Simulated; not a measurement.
Start of a relaxation of CdI2 on Bi2Se3 (CdI2 octahedral (1T); layers strained to one cell):

```xyz
8
Lattice="4.1256 0.0000 0.0000 -2.0628 3.5728 0.0000 0.0000 0.0000 31.9400" Properties=species:S:1:pos:R:3 pbc="T T T"
Se     0.0000     2.3819     9.0000
Bi     2.0628     1.1909    10.7000
Se     0.0000     0.0000    12.7000
Bi     0.0000     2.3819    14.7000
Se     2.0628     1.1909    16.4000
I      0.0000     0.0000    19.5000
Cd     0.0000     2.3819    21.2200
I      2.0628     1.1909    22.9400
```

Computed with PBE+D3(BJ) (plane waves to 420 eV, PAW). Scalar-relativistic, without spin–orbit coupling. Its k-point mesh 9×9×1, Fermi–Dirac width 0.01 eV. A dipole correction is on.

Held fixed: the whole cell; free forces relaxed under 0.012 eV/Å.

### Question
What does it relax into, and how much energy is released?

### Answer
The energy falls by 0.147 eV, and the end has space group P3m1, which the start had and the run cannot lower; the largest move of an atom within the cell is 0.254 Å (Se1).

```xyz
8
Lattice="4.1256 0.0000 0.0000 -2.0628 3.5728 0.0000 0.0000 0.0000 31.9400" Properties=species:S:1:pos:R:3 pbc="T T T"
Se     0.0000     2.3819     9.2539
Bi     2.0628     1.1909    10.8333
Se     0.0000     0.0000    12.7685
Bi     0.0000     2.3819    14.7002
Se     2.0628     1.1909    16.2789
I      0.0000     0.0000    19.3245
Cd     0.0000     2.3819    21.1069
I      2.0628     1.1909    22.8938
```
